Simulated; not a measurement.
## A 2x2 cell of the 1x1 (0001) surface of MoP (cut with top plane P), relaxed from a rattled start

All values below come from PBE (plane waves to 420 eV, PAW).

Model: 28-atom slab, 9.6 Å thick at the start (thin: gaps and levels are the slab's own), 5x5x1 mesh, Fermi-Dirac 0.1 eV, dipole correction, 12 atoms held, the rest relaxed; no spin, no spin-orbit, no U.

The work function of the top face comes out as 5.56 eV, the energy released by relaxation is 0.46 eV and the energy gained against the symmetric clean supercell is 0.000 eV. The cost comes out as very roughly 17 core-minutes.
